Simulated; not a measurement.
**Effect of tensor shear ε_xy = −0.18 % on TaN**

The parent structure is TaN in the rock salt structure (space group Fm-3m, No. 225; a = 4.418 Å; relaxed with 0.1 eV smearing). Axes: x, y, z lie along the cube axes.

Modification: tensor shear ε_xy = −0.18 % (engineering shear γ = -0.0036); the atoms relax in the strained cell.

Computed with Kohn–Sham DFT with the PBE functional, run with PAW and 420 eV plane waves, scalar-relativistic without spin-orbit coupling. Settings: 22×22×22 k-points, 0.1 eV Fermi–Dirac smearing.

- Volume per atom = 10.78 Å³ (base 10.78 Å³)
- Space group = Immm (No. 71) (base Fm-3m (No. 225))
- Energy relative to the base (free energy F) = 0.0 meV/atom
- Pressure (mean of the normal stresses, compression positive) = 0.0 GPa (base 0.0 GPa)
- Band gap = zero (base zero)
- Stress (xx, yy, zz, yz, xz, xy; compression positive) = (0.0, 0.0, 0.0, 0.0, 0.0, 0.2) GPa

No phonon test of stability was made. All final runs are without spin polarisation. This is not the structure that TaN has at room temperature and ambient pressure.
